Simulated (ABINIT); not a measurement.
# σxx against uniaxial strain in rock-salt SrO (space group 225): C11 (ABINIT, LDA)

```
CELL_PARAMETERS angstrom
      0.00000     2.53048     2.53048
      2.49252     0.00000     2.53048
      2.49252     2.53048     0.00000
ATOMIC_POSITIONS crystal
  Sr 0.00000 0.00000 0.00000
  O  0.50000 0.50000 0.50000
```

Method of the run: LDA (PW92), norm-conserving pseudopotentials (PseudoDojo nc-sr-04 LDA standard) (plane waves; ABINIT). Settings: pseudos = [Sr.upf, O.upf]; ecut = 55 Ha; ixc = 7; occopt = 3; tsmear = 0.00036749 Ha; ngkpt = 12 12 12; nshiftk = 1; shiftk = 0 0 0; potentials = PseudoDojo nc-sr-04 LDA standard; nband = 13; kptopt = 1; nstep = 50; tolvrs = 1e-10. The cell above is the first row's. The rows stretch one cube axis (x) by the strain ε and hold the other two. Stress is positive in tension. In all rows fractional positions and the k mesh are held.

| ε (%) | σxx (GPa) |
|---|---|
| -1.5 | ? |
| -1.0 | -2.23 |
| -0.5 | -1.08 |
| 0.0 | 0.00 |
| 0.5 | 1.02 |
| 1.0 | 1.97 |
| 1.5 | 2.86 |
| 2.0 | 3.69 |

The 7 complete rows are fitted with a parabola, σxx against ε. Least squares gives σxx = 0.000 + 2.1002·ε - 0.1281·ε². Residuals (row less fit): -0.002, 0.002, 0.000, 0.002, -0.002, -0.002, 0.002; standard error 0.002 (degrees of freedom: 4). The slope at ε = 0, 2.1002 GPa per cent, gives C11 ≈ 100 × 2.1002 = 210 GPa, for the static lattice.

Problem. Predict the withheld σxx at ε = -1.5 from the fit, and compare with the calculation.

Solution. σxx = 0.000 + 2.1002 × (-1.5) - 0.1281 × (-1.5)² = -3.439 GPa. The calculation gives -3.46 GPa, 0.021 GPa below the prediction (0.3 % of the range of σxx in the table). The row lies outside the fitted rows, so this is an extrapolation.

Carrying the step between the two nearest rows on in a straight line would have given -3.38, off by 0.08; series whose last step already gives the withheld value aren't shown. The reference cell has the volume at which an earlier scan in this program and functional put its minimum by a fit. The runs keep the symmetry of the cell, so they don't test it for distortions. The unstrained cell stands at a pressure of 0.00 GPa, and the constants belong to that pressure. By symmetry this strain leaves no force on the atoms; the largest in the rows is 0.000 eV/Å. Cutoffs and mesh are single choices, not tested for convergence of this quantity. Series with a scatter that would blur these digits, or in which a gap closes, are not shown. Strain series were run only where this level's volume lies within 10 % of a first guess from the measured size.
